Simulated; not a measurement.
Wurtzite ZnTe (metastable phase) was calculated with r²SCAN (plane waves, PAW).

Settings: plane-wave cutoff 560 eV, 12×12×6 k mesh (along the axes of the cell as run), Fermi–Dirac smearing 0.01 eV, scalar-relativistic PAW data made under PBE.

Shape and atoms are relaxed at each volume.

Pressure at four volumes; x = ln(V/28.584 Å³). One pressure is withheld.

```
V (Å³/atom)        x  P (GPa)
-----------  -------  -------
27.440       -0.0408        ?
28.012       -0.0202     1.05
28.584        0.0000     0.00
29.727        0.0392    -1.77
```

Q: Pass a parabola P(x) through the three rows shown, estimate the bulk modulus and its pressure derivative near zero pressure, and predict the withheld pressure.

A: Slopes between the rows: (0.00 − (1.05))/(0.0000 − (-0.0202)) = -51.98 and (-1.77 − (0.00))/(0.0392 − (0.0000)) = -45.15 GPa. Their difference over the span 0.0594 is c = 6.83/0.0594 = 115.0 GPa, so P(x) = 1.05 + (-51.98)(x − (-0.0202)) + 115.0 (x − (-0.0202))(x − (0.0000)). At the middle row B = −dP/dx = −[-51.98 + 115.0 × 0.0202] = 49.7 GPa, and B′ = dB/dP = 2c/B = 4.6. At x = -0.0408 the parabola gives 2.22 GPa; the run gives 2.21 GPa. The Birch–Murnaghan fit to the energies at all volumes has B0 = 49.4 GPa and B′ = 4.5.

Note: the bulk modulus comes from volumes at which shape and atoms were relaxed.

Spin–orbit coupling is not included.
